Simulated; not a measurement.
**Point defects in TiGe2**

Start from a 12-atom supercell of TiGe$_{2}$ (space group Fddd, No. 70; a = 5.0731 Å, b = 8.6619 Å, c = 8.8256 Å) at its relaxed geometry.

One neutral defect a cell, atoms relaxed at fixed cell.

Computed with plane-wave PAW DFT at the PBE level (unnamed code 420 eV), no spin-orbit coupling, earlier PAW set.

```csv
change,pressure,largest displacement of a host atom from its site in the perfect cell
perfect supercell,0.0 GPa,–
H interstitial (started 1.64 Å from the nearest host atom),2.0 GPa,0.17 Å
Ca on a Ti site,9.1 GPa,0.12 Å
Sn on a Ge site,4.8 GPa,0.09 Å
Ti vacancy,-0.3 GPa,?
Ge on a Ti site (antisite),6.7 GPa,?
```

Question: Complete the table.

Answer: 
- Ti vacancy, largest displacement of a host atom from its site in the perfect cell: 0.08 Å
- Ge on a Ti site (antisite), largest displacement of a host atom from its site in the perfect cell: 0.13 Å

The cell is small, so the values are those of an ordered compound at a high defect concentration; dilute-limit values will differ. All final runs are without spin polarisation.
